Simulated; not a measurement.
Terminations of the (110) surface of bcc Nb, measured from the surface 'clean 1x1'. Atoms come from or go to: Bi: rhombohedral Bi, Cu: fcc Cu, Mn: fcc-type Mn, layered antiferromagnet, Nb: bcc Nb, Ni: fcc Ni, ferromagnetic, Pd: fcc Pd, Sb: rhombohedral Sb, Si: silicon, Sn: beta tin, Ti: hcp Ti, Zr: hcp Zr. ΔE is the energy of forming the row's surface from that one (negative: more stable at these reservoirs); the vacuum level's shift is aligned on the shared bottom. No zero-point or thermal terms. These are constructed structures in small cells; real faces may alloy, dewet or reconstruct in larger ones, and not all known structures of the face are among them. Slabs of about 11 Å with all that they carry, Fermi-Dirac smearing of 0.1 eV. Bottom of the slabs: a bare face, its two planes held. Relaxed from the named starts with such symmetry as they have, on meshes of like density; energies extrapolated to zero smearing; no spin-orbit coupling, no U. Spin-polarised runs, if any, are marked in brackets, and their order is one that fits the cell; the others ran without spin. A dash marks a value that is undefined for that row (no clear gap, or no work function of a gapped slab) or was not read reliably on its mesh.

Computed with PBE (plane waves to 420 eV, PAW).

```
surface                                                                                 atoms added per 1x1  ΔE per 1x1 (eV)  shift of the vacuum level (eV)  work function (eV)
--------------------------------------------------------------------------------------  -------------------  ---------------  ------------------------------  ------------------
a layer of Pd in place of the second plane                                                     -1 Nb, +1 Pd                …                            0.15                4.64
p(2x2) layer of Bi, one a cell, on the site that continues the host's stacking                     +0.25 Bi            -0.34                            0.07                4.57
a layer of Ni in place of the second plane [spin start, no net moment]                         -1 Nb, +1 Ni             0.19                            0.15                4.65
a layer of Ti in place of the second plane                                                     -1 Nb, +1 Ti                …                            0.18                4.67
one row in 4 of the top plane missing                                                              -0.25 Nb             0.20                           -0.50                3.99
a layer of Mn in place of the third plane [spin, 0.5 μB a cell]                                +1 Mn, -1 Nb             0.17                            0.08                4.54
a layer of Sn in place of the third plane                                                      -1 Nb, +1 Sn                …                            0.07                4.54
a layer of Cu in place of the second plane                                                     +1 Cu, -1 Nb             0.68                            0.37                4.86
a layer of Si in place of the second plane                                                     -1 Nb, +1 Si            -0.51                            0.22                4.72
a pseudomorphic layer of Zr in the host's stacking                                                    +1 Zr                …                           -0.19                4.30
a pseudomorphic layer of Ti in the host's stacking                                                    +1 Ti            -0.07                           -0.31                4.19
a cell of two sites (a+b, b-a) surface alloy, Sb on one Nb site of the top plane           -0.5 Nb, +0.5 Sb                …                           -0.68                3.80
```

Question: Fill in the missing entries.

Answer: 
- a layer of Pd in place of the second plane, ΔE per 1x1 (eV): -0.18
- a layer of Ti in place of the second plane, ΔE per 1x1 (eV): 0.06
- a layer of Sn in place of the third plane, ΔE per 1x1 (eV): 0.25
- a pseudomorphic layer of Zr in the host's stacking, ΔE per 1x1 (eV): -0.09
- a cell of two sites (a+b, b-a) surface alloy, Sb on one Nb site of the top plane, ΔE per 1x1 (eV): -0.83
